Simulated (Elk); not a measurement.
Input and output of a self-consistent single point for Al (Fm-3m, 1 atom in the cell) (Elk).

Method: Elk with PBE, all-electron FP-LAPW, Elk's shipped species files, APW+lo basis with extra local orbitals.

The change in words: lattice scaled by 0.98. Reference geometry:
```xyz
1
Lattice="0.0000 2.0619 2.0619 2.0619 0.0000 2.0619 2.0619 2.0619 0.0000" Properties=species:S:1:pos:R:3 pbc="T T T"
Al     0.0000     0.0000     0.0000
```

Reference input (self-consistent single point, DFT, PBE, all-electron FP-LAPW, Elk's shipped species files, APW+lo basis with extra local orbitals): xctype = 20; rgkmax = 7.5; stype = 0; swidth = 0.00183747 Ha; ngridk = 11 11 11; gmaxvr = 16 1/bohr; nxlo = 2; lorbcnd = true; lmaxi = 2; maxscl = 100. This run's input differs from it in these lines:

```diff
@@ -31,3 +31,3 @@
 scale
-  5.510309429
+  5.400104523
```

Output (repeated stretches shortened):

```
│ Self-consistent loop started │
│ Loop number : 1 │
 total energy                :     -243.214066345
│ Loop number : 2 │
 total energy                :     -243.212096028
RMS change in Kohn-Sham potential (target) :   0.7906306120     (  0.1000000000E-05)
Absolute change in total energy (target)   :   0.1970317146E-02 (  0.1000000000E-03)
│ Loop number : 3 │
 total energy                :     -243.064119379
RMS change in Kohn-Sham potential (target) :   0.4006611872     (  0.1000000000E-05)
Absolute change in total energy (target)   :   0.1484692281     (  0.1000000000E-03)
│ Loop number : 4 │
   [... lines left out ...]
Absolute change in total energy (target)   :   0.4947262431E-03 (  0.1000000000E-03)
│ Loop number : 11 │
 total energy                :     -242.858477300
RMS change in Kohn-Sham potential (target) :   0.2332035628E-05 (  0.1000000000E-05)
Absolute change in total energy (target)   :   0.1049077909E-03 (  0.1000000000E-03)
│ Loop number : 12 │
 total energy                :     -242.858460888
RMS change in Kohn-Sham potential (target) :   0.3652325115E-06 (  0.1000000000E-05)
Absolute change in total energy (target)   :   0.4263955873E-04 (  0.1000000000E-03)
Convergence targets achieved

│ Loop number : 13 │

Energies :
 Fermi                       :     0.273813583498
 total energy                :     -242.858457836

Density of states at Fermi energy :    30.29011558
 (states/Hartree/unit cell)

Estimated indirect band gap :   0.1096403594E-02
 from k-point     33 to k-point     39
Estimated direct band gap   :   0.2401201483E-01
 at k-point     33

Charges :
 core                        :    4.000000000
 valence                     :    9.000000000
 interstitial                :    1.791198144
 muffin-tins (core leakage)
  species :    1 (Al)
   atom    1                 :    11.20880186     (  0.4709675539E-03)
 total in muffin-tins        :    11.20880186
 total calculated charge     :    12.99075920
 total charge                :    13.00000000
 error                       :   0.9240795805E-02

│ Self-consistent loop stopped │
```

The run converged in 13 iterations. The count includes the last loop, which Elk runs after its targets are met. Against the reference run the total energy falls by 12.4 meV/atom.

The starting cell comes from a database of computed structures (which also holds hypothetical and non-ambient phases and stackings), without a prior relaxation at this level. Its lattice was rescaled by a random factor within 2.5 % of one. For this run, on top of that: lattice scaled by 0.98. Values depend on the basis (sphere radii, cutoffs, local orbitals), which need not be converged. The log's line on a gap gives a spacing of levels on this mesh, which the program prints for metals too. The density of states at the Fermi energy is not converged on this mesh with so narrow a smearing, and is far too high for aluminium.
